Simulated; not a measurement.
Surface energy of faces of hcp Os in PBE and in r2SCAN, in the program (plane waves, PAW). Symmetric slabs relaxed with PBE from ideal cuts in 1x1 cells (the lowest computed cut and spin start of each face; real faces may reconstruct in larger cells); r2SCAN values are single points on them, with the bulk at the same level. No spin-orbit coupling, no U.

```
face     PBE (J/m²)  r2SCAN (J/m²)
-------  ----------  -------------
(0001)         2.96           3.20
(10-10)        3.43           3.68
(10-11)        3.47           3.74
(10-12)        3.62           3.89
(11-20)        4.14           4.43
(11-21)        3.98              ?
(11-22)        3.81           4.10
(20-21)        3.57           3.84
(21-30)        4.00           4.28
```

**Question.** Fit a straight line y = a·x + b by least squares to the 8 complete rows (x: PBE (J/m²); y: r2SCAN (J/m²)).

**Answer.** the means are x̄ = 3.6250 and ȳ = 3.8950; Σ(x − x̄)² = 0.94740 and Σ(x − x̄)(y − ȳ) = 0.98900, so a = 1.044 and b = ȳ − a·x̄ = 0.111. The largest residual is 0.012.

**Question.** What does the line predict for the withheld row, (11-21), and what did the calculation give?

**Answer.** the line gives 4.27; the calculation gave 4.28, a miss of 0.01, of the size of the fitted rows' scatter and rounding.

The program is an electronic-structure code.
